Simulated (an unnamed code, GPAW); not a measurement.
An unnamed-code input for a self-consistent single point of K2Se (Fm-3m, 3 atoms in the cell) (DFT, LDA (PW92), plane waves, PAW files made with PBE):

Unnamed-code input:
```yaml
# K2Se
crystal:
  lattice:
    - [0.00000000, 3.83595500, 3.83595500]
    - [3.83595500, 0.00000000, 3.83595500]
    - [3.83595500, 3.83595500, 0.00000000]
  atoms:
    - { symbol: K, position: [0.25000000, 0.25000000, 0.25000000] }
    - { symbol: K, position: [0.75000000, 0.75000000, 0.75000000] }
    - { symbol: Se, position: [0.00000000, 0.00000000, 0.00000000] }
kpoints:
  mp_grid:
    grid: [8, 8, 8]
hamiltonian:
  xc: lda
  pseudopotentials:
    paw: { folder: ./paw }
    kind: paw
scf:
  occupations:
    method: fixed
output:
  forces: true
  eigenvalues: true
  stress: true
```

Q: Give the GPAW input for the same structure, mesh, smearing and functional.

A: One input that does it (others would too):

```python
from ase import Atoms
from ase.units import GPa
from gpaw import GPAW, PW

atoms = Atoms(['K', 'K', 'Se'],
              cell=[[0.000000, 3.835955, 3.835955],
                    [3.835955, 0.000000, 3.835955],
                    [3.835955, 3.835955, 0.000000]],
              scaled_positions=[[0.250000, 0.250000, 0.250000],
                                [0.750000, 0.750000, 0.750000],
                                [0.000000, 0.000000, 0.000000]],
              pbc=True)

calc = GPAW(mode=PW(550),
            xc='LDA',
            kpts={'size': (8, 8, 8), 'gamma': True},
            occupations={'name': 'fixed-uniform'},
            nbands=-8,
            convergence={'density': 1e-05, 'bands': -6},
            symmetry={'symmorphic': False, 'tolerance': 0.0005},
            maxiter=120)

atoms.calc = calc

energy = atoms.get_potential_energy()
print('Energy (eV):', round(energy, 6))
forces = atoms.get_forces()
print('Forces (eV/Ang):')
print(forces.round(5))
stress = atoms.get_stress()
print('Stress (GPa, Voigt):', (stress / GPa).round(4))
```

Basis settings and potentials, where a program has them, do not carry over. This input uses DFT LDA (Perdew-Wang 92), plane waves, GPAW PAW datasets LDA (gpaw-data 1.0.1). LDA parametrisations can differ slightly between programs. Both were run: pressure -1.47 GPa in the unnamed code and -1.52 in GPAW; gap on the mesh 1.899 eV in the unnamed code and 1.906 in GPAW. The unnamed code's pressure is the one without its finite-basis correction.

On GPAW: the starting cell comes from a database of computed structures (which also holds hypothetical and non-ambient phases and stackings), without a prior relaxation at this level.

On the unnamed code: the starting cell comes from a database of computed structures (which also holds hypothetical and non-ambient phases and stackings), without a prior relaxation at this level.
